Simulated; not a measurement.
Start from BN in the zinc blende structure (space group F-43m, No. 216).

```
BN
1.0
    0.00000     1.81234     1.81234
    1.81234     0.00000     1.81234
    1.81234     1.81234     0.00000
B N
1 1
Direct
  0.00000   0.00000   0.00000
  0.25000   0.25000   0.25000
```

Cartesian axes are those of the cell as printed.

Computed with DFT with PBE, PAW potentials and a 420 eV plane-wave cutoff, without spin-orbit coupling.

For the base:

The shortest interatomic distance is 1.570 Å.

The change: the cell is compressed by 2.00 % along z with no lateral relaxation; the atoms relax in the strained cell.

Q: How does this affect the stress, energy relative to the base and shortest interatomic distance?

A: The stress (xx, yy, zz, yz, xz, xy; compression positive) is (3.71, 3.71, 15.91, 0.00, 0.00, 0.00) GPa; the energy grows by 5.9 meV/atom; the shortest interatomic distance drops by 0.0104 Å to 1.559 Å.

Stability against distortions was not tested.
